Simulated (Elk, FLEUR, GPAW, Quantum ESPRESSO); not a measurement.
Code comparison for EuSe (Fm-3m, 2 atoms in the cell)

Self-consistent single point.

```
EuSe
1.0
    0.00000     3.06437     3.06437
    3.06437     0.00000     3.06437
    3.06437     3.06437     0.00000
Eu Se
1 1
Cartesian
  0.00000   0.00000   0.00000
  3.06437   3.06437   3.06437
```
Moments meant for the start (each program seeds them in its own way; μB, in the order of the atoms Eu Se): 7.0 0.0.

All programs got the same cell, k-point mesh and kind of occupations, and the same starting moments (in Elk's words: spinpol = true; swidth = 0.00183747 Ha); potentials, basis and cutoffs are each program's usual ones.

```
code                                                                                                              model  size of the net moment (μB/atom)           cutoff
----------------  -----------------------------------------------------------------------------------------------------  --------------------------------  ---------------
Elk               LDA (PW92), all-electron FP-LAPW, Elk's shipped species files, APW+lo basis with extra local orbitals                              3.50       rgkmax 7.5
FLEUR                                  LDA (Vosko-Wilk-Nusair), all-electron FLAPW (FLEUR), scalar-relativistic valence                              3.49  Kmax 3.8 1/bohr
Quantum ESPRESSO                                                 LDA (PZ), SSSP 1.1.2 efficiency (PBE) pseudopotentials                              3.47            50 Ry
GPAW                                                      LDA (Perdew-Wang 92), GPAW PAW datasets LDA (gpaw-data 1.0.1)                              3.49           800 eV
```

The spread over the programs that give each value: size of the net moment within 0.03 μB/atom.

The starting cell comes from a database of computed structures (which also holds hypothetical and non-ambient phases and stackings), without a prior relaxation at this level. On Elk's run: Spin-orbit coupling is off. With one magnetic atom in the cell only a parallel order is possible. With U or open f shells several self-consistent states can exist. The f electrons are in the valence without U or exact exchange, which can misplace them near the Fermi level. Spin-orbit terms, which matter for f shells, are left out. Values depend on the basis (sphere radii, cutoffs, local orbitals), which need not be converged.

Q: Why do the programs differ, and what cannot be compared?

A: Differences of this kind can come from the potentials, where these differ, and from what each basis and cutoff leave unconverged. The valence holds different numbers of electrons (FLEUR 33, Quantum ESPRESSO 23, GPAW 23). The zero of total energies and Fermi levels follows the potentials and each program's conventions, so they are not compared here. Elk and FLEUR treat all electrons, but the usual bases taken here (sphere radii, linearisation, local orbitals, empty states) were not tested for convergence, so the values are no reference for the others. The same LDA comes in different parametrisations, which differ slightly. Site moments depend on each program's spheres or projections; the total moment of the cell does not.

Left out of this page: unnamed code (with a known weakness of the program).
